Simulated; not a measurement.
A relaxation of cell and atoms of Hf2HC (R-3m, 4 atoms in the cell) with the program.

Method: PBEsol, PAW files made with PBE (plane waves).

```
Hf2HC
1.0
    1.64565     0.95011     5.17841
   -1.64565     0.95011     5.17841
    0.00000    -1.90023     5.17841
Hf H C
2 1 1
Direct
  0.75545   0.75545   0.75545
  0.24455   0.24455   0.24455
  0.00000   0.00000   0.00000
  0.50000   0.50000   0.50000
```

Reference input (self-consistent single point, DFT, PBEsol, plane waves, PAW files made with PBE): basis.ecutwfc = 420 eV; kpoints.mp_grid.grid = 11 11 11; hamiltonian.xc = pbesol; hamiltonian.pseudopotentials = {kind: paw} (the program's default PAW files); scf.occupations.method = gaussian; scf.occupations.width = 0.1 eV. This run's input differs from it in these lines:

```diff
@@ -19,2 +19,4 @@
   occupations: { method: gaussian, width: 0.1 eV }
+relax:
+  cell: {}
 output:
```

Output, abridged:

```
   [... SCF lines of the steps left out ...]
relax step   1: F+E_penalty+E_count = -31462.82799832 eV  Δ(F+E_penalty+E_count) = +0.000e0 eV  max|allowed force component| = 3.183e-2 eV/Å  Δτ_max = 0.0000 Å  P = -2.762 GPa  Ω = 48.580 Å³  (9 SCF iters, dr2 threshold 1.00e-7 eV, accepted)
relax step   2: F+E_penalty+E_count = -31462.77666684 eV  Δ(F+E_penalty+E_count) = +5.133e-2 eV  max|allowed force component| = 7.322e-1 eV/Å  Δτ_max = 0.0472 Å  P = +5.518 GPa  Ω = 45.999 Å³  energy of the carried Pulay correction = +2.436e-3 eV  [...]
   [... lines left out ...]
relax step   5: F+E_penalty+E_count = -31462.83537102 eV  Δ(F+E_penalty+E_count) = -2.300e-5 eV  max|allowed force component| = 1.977e-4 eV/Å  Δτ_max = 0.0003 Å  P = -0.021 GPa  Ω = 47.811 Å³  energy of the carried Pulay correction = +7.119e-4 eV  [...]
relax step   6: F+E_penalty+E_count = -31462.83468681 eV  Δ(F+E_penalty+E_count) = +6.842e-4 eV  max|allowed force component| = 5.439e-4 eV/Å  Δτ_max = 0.0000 Å  P = -0.034 GPa  Ω = 47.811 Å³  stress off target by 4.09e-2 GPa  SCF on the basis [...]
basis re-selected at this cell: Δ(F+E_penalty+E_count) = +6.842e-4 eV, ΔP = -0.014 GPa vs the last step
the relaxation is at rest under the 12 symmetry operations that the run kept from its start: a minimum is not shown …
Free energy (F): -31462.834687 eV
Internal energy: -31462.824061 eV  (E = F + TS)
E sigma→0 (E₀):  -31462.829374 eV
Entropy (-TS):   -0.010626 eV (-2.657 meV/atom)
Fermi energy:    18.690508 eV
--- Forces (eV/Å), atoms counted from 1 ---
  atom   1  Hf     0.00000000    -0.00000000    -0.00054388
   [... lines left out ...]
  cell:  # Å, volume = 47.8115 Å³
   [... lines left out ...]
  atoms:
    - { symbol: Hf, position: [0.7550919803495433, 0.7550919803495433, 0.7550919803495433] }
    - { symbol: Hf, position: [0.24490801965045697, 0.24490801965045697, 0.24490801965045697] }
    - { symbol: H, position: [2.6171188544551297e-21, 2.61711885445513e-21, 2.617121668606807e-21] }
    - { symbol: C, position: [0.5000000000000001, 0.5000000000000001, 0.5000000000000001] }
```

The run converged. 

Summary of the result:
- Free energy E − TS (on the zero of these files): -31462.8347 eV
- Fermi level (on the code's own zero): 18.69 eV
- Pressure: -0.03 GPa
- Final cell: a = 5.492 Å, b = 5.492 Å, c = 5.492 Å, α = 34.66°, β = 34.66°, γ = 34.66°
- Final volume per atom: 11.95 Å³
- Relaxation steps: 6

The starting cell comes from a database of computed structures (which also holds hypothetical and non-ambient phases and stackings), without a prior relaxation at this level. The relaxation keeps the symmetry of its start, so its end need not be a minimum. The program's pressure includes its estimate of the finite-basis (Pulay) stress.

Cost on one core of a shared machine: roughly 80 s.

Keys are those of the program.
